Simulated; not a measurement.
Input and output of a self-consistent single point for BaS2 (P1, 6 atoms in the cell) (unnamed code)

Level of theory: PBEsol, PAW files made with PBE (plane waves; the unnamed code).

Input:

Unnamed-code input:
```yaml
# BaS2
crystal:
  lattice:
    - [4.685675, -2.403680, 0.000000]
    - [4.685675, 2.403680, 0.000000]
    - [-4.269210, 0.000000, 8.041299]
  atoms:
    - { symbol: Ba, position_ang: [3.551854, 1.658193, 2.002629] }
    - { symbol: Ba, position_ang: [1.478657, -1.682309, 6.043575] }
    - { symbol: S, position_ang: [-1.017066, -0.741692, 7.870116] }
    - { symbol: S, position_ang: [6.132401, 0.758580, 0.095193] }
    - { symbol: S, position_ang: [4.060702, -0.705579, 4.186332] }
    - { symbol: S, position_ang: [1.099881, 0.712809, 3.926060] }
basis:
  ecutwfc: 420.0
kpoints:
  mp_grid:
    grid: [4, 4, 2]
hamiltonian:
  xc: pbesol
  pseudopotentials:
    paw: { folder: ./paw }
    kind: paw
scf:
  occupations:
    method: fermi_dirac
    width: 0.01
output:
  forces: true
  eigenvalues: true
  stress: true
```

The program printed (abridged):

```
Pseudopotentials: kind: paw
Pseudopotential: Ba, paw, valence charge 10
Pseudopotential: S, paw, valence charge 6
Crystal: 6 atoms, lattice volume = 181.136 Å³
Basis set: ecut = 420 eV, 3521 PW (Γ), exchange–correlation on 72×72×128 points (8 copies of the dense FFT grid, shifted against one another)
Bands: 28, of which v1, the nominal top of the filled ones, is band 22 counted from 1 (21 counted from 0)
Symmetry: 1 space group operations
Space group: P1 (ITA 1), of the structure as read, at distance tolerance 5.7e-5 Å
k-points: 20 of 32 (time reversal used)
PAW frozen core: Ba, regenerated for the run's functional, and the local potential with it
PAW frozen core: S, regenerated for the run's functional, and the local potential with it
Initial density: superposition of atomic densities (chi_scale 0.1, normalization cell, long waves kept (reshape's long-wave potential 0.01 eV rms))
Initial wavefunctions: pseudopotential atomic-orbital guess
Eigensolver: davidson
Functional: x = pbesol(κ = 0.804, μ = 0.12345679012345678), c = pbesol(β = 0.046)
SCF iter   1: F=—  HF=-15275.529442 eV  |F-HF|=—  |Δ(HF+E_count)|=         —  Δρ=3.76e-2  dr2=5.03e0  ethr=3.10e-3  ⟨swp⟩=10.1  Hψ=3536  notcnv=0
all-band conjugate gradients solve this SCF's bands
preconditioner: auto → Resta (q_TF=auto, 2.155 Å⁻¹)
SCF iter   2: F=—  HF=-15274.056732 eV  |F-HF|=—  |Δ(HF+E_count)|=    1.47e0  Δρ=1.80e-2  dr2=9.29e-1  ethr=3.10e-3  ⟨swp⟩=3.8  Hψ=1417  notcnv=0  defer=30
SCF iter   3: F=—  HF=-15273.742362 eV  |F-HF|=—  |Δ(HF+E_count)|=   3.14e-1  Δρ=5.05e-3  dr2=8.55e-2  ethr=2.11e-3  ⟨swp⟩=4.7  Hψ=1167  notcnv=0  defer=30
SCF iter   4: F=—  HF=-15273.736819 eV  |F-HF|=—  |Δ(HF+E_count)|=   5.54e-3  Δρ=1.16e-3  dr2=3.72e-3  ethr=1.94e-4  ⟨swp⟩=4.0  Hψ=1296  notcnv=0  defer=31
SCF iter   5: F=—  HF=-15273.739897 eV  |F-HF|=—  |Δ(HF+E_count)|=   3.08e-3  Δρ=1.83e-4  dr2=1.00e-4  ethr=8.45e-6  ⟨swp⟩=4.0  Hψ=1064  notcnv=0  defer=31
SCF iter   6: F=—  HF=-15273.740075 eV  |F-HF|=—  |Δ(HF+E_count)|=   1.78e-4  Δρ=5.03e-5  dr2=8.41e-6  ethr=2.28e-7  ⟨swp⟩=2.5  Hψ=1046  notcnv=0  defer=31
SCF iter   7: F=—  HF=-15273.740129 eV  |F-HF|=—  |Δ(HF+E_count)|=   5.45e-5  Δρ=1.50e-5  dr2=7.00e-7  ethr=1.91e-8  ⟨swp⟩=2.1  Hψ=808  notcnv=0  defer=31
SCF iter   8: F=-15273.740130 eV  HF=-15273.740130 eV  |F-HF|=1.47e-9  |Δ(HF+E_count)|=   3.70e-7  Δρ=3.94e-6  dr2=4.00e-8  ethr=2.27e-10  ⟨swp⟩=16.2  Hψ=3726  notcnv=0
SCF 1 converged in 8 iterations: F = -15273.740130 eV  dr2 = 4.00e-8
SCF converged after 8 iterations
Free energy (F): -15273.740130 eV
Harris-Foulkes:  -15273.740130 eV  (|F-HF|=1.47e-9)
Internal energy: -15273.740130 eV  (E = F + TS)
E sigma→0 (E₀):  -15273.740130 eV
Fermi energy:    6.594088 eV
--- Per-component energies (eV) ---
  E_band       = -146.242431
  E_kinetic    = 743.214216
  E_local      = -1271.077329  (includes V_loc(G=0)·N_el)
  E_nonlocal   = 326.950110
  E_hartree    = 383.516046
  E_xc         = -746.108706
  E_vxc        = -587.863741  (∫ρ·V_xc dr)
  E_paw        = -12589.471919  (= ΣΔE_a)
  E_vpaw       = -124.496625  (= ΣTr[D̂ρ^β])
  E_aug_tail   = -0.000006  (compensation charges beyond the density's cutoff)
  E_ewald      = -2121.313214
  E_core_change = 0.550673  (= ΣΔE_core)
  E_smearing   = -0.000000  (= −TS)
  E_closure    = -0.000000  (closes the sum)
  Σ components = -15273.740130   (vs F -15273.740130, Δ=0.00e0)
--- Forces (eV/Å), atoms counted from 1 ---
  atom   1  Ba     0.12792143     0.16116851     0.07056247
  atom   2  Ba     0.08039584    -0.06101298    -0.08933077
  atom   3  S      1.05449572     0.60556910    -0.09394202
  atom   4  S     -1.10788812    -0.64263133     0.33113105
  atom   5  S     -1.74463505     0.87309572     0.19600820
  atom   6  S      1.58973525    -0.93617245    -0.41438983
  max |Σ_I F_I| component: 3.91e-5 eV/Å
--- Stress (GPa, compression-positive) ---
        1.682230      -0.619656      -0.893202
       -0.619656      -0.894796      -0.035486
       -0.893201      -0.035486      -2.260383
  P = ⅓ Tr σ = -0.4910 GPa (-4.910 kbar)
  The stress holds the Pulay correction. Without it, at fixed plane waves, as pw.x and ABINIT print it: P = -0.5135 GPa
--- Band table (eV; the first three rows and the last of 20) ---
  k-point 0: bands = ["-21.2285", "-21.0254", "-9.1365", "-8.8564", "-6.4316", "-6.4119", "-6.3726", "-6.2425", "-6.2289", "-5.9416", "-3.9390", "-3.7605", "0.6585", "0.8152", "1.6211", "2.3914", "2.7576", "2.8905", "4.7065", "4.8980", "5.2890", [...]
  k-point 1: bands = ["-21.2281", "-21.0258", "-9.0457", "-8.9618", "-6.4246", "-6.4207", "-6.3163", "-6.2456", "-6.1676", "-6.0417", "-3.9213", "-3.7777", "0.6737", "0.7342", "2.2038", "2.2599", "2.5313", "2.5604", "4.9863", "5.0799", "5.1677", [...]
  k-point 2: bands = ["-21.2237", "-21.0205", "-9.0471", "-8.8842", "-6.5535", "-6.4616", "-6.4132", "-6.2796", "-6.1650", "-6.0726", "-4.1539", "-3.7144", "0.7686", "1.3957", "2.0515", "2.2494", "2.5376", "2.7112", "4.6883", "4.9737", "5.4253", [...]
  k-point 19: bands = ["-21.2239", "-21.0210", "-8.9355", "-8.8331", "-6.6754", "-6.5640", "-6.4439", "-6.3916", "-6.1405", "-6.0386", "-4.2563", "-4.1110", "2.2765", "2.3258", "2.4180", "2.4542", "2.5271", "2.5575", "4.7599", "4.8837", "5.2027", [...]
```

The run converged in 8 iterations.

The starting cell comes from a database of computed structures (which also holds hypothetical and non-ambient phases and stackings), without a prior relaxation at this level. Its atoms were displaced at random from the sites of space group no. 15. Forces in this geometry exceed 1 eV/Å. The unnamed code's pressure includes its estimate of the finite-basis (Pulay) stress.
